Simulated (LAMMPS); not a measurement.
Symmetric tilt boundaries about [001] in CdTe (zinc blende) at 0 K, each the lowest of many starting structures.

Computed with classical force field (static), pair style bop, file CdZnTe_v2.bop.table, run in LAMMPS.

| rotation (°) | energy | Σ | excess volume | plane |
|---|---|---|---|---|
| 22.6 | 0.498 J/m² | 13 | 0.07 Å | (510) |
| 36.9 | 0.478 J/m² | 5 | 0.20 Å | (310) |
| 53.1 | 0.564 J/m² | 5 | 0.25 Å | (210) |
| 67.4 | 0.708 J/m² | 13 | 0.06 Å | (320) |

Caution (row 22.6): the lowest energy was reached by under three starts, so a lower structure may have been missed.

Caution: in zinc blende a boundary also has a polarity, which the axes of the two grains fix.
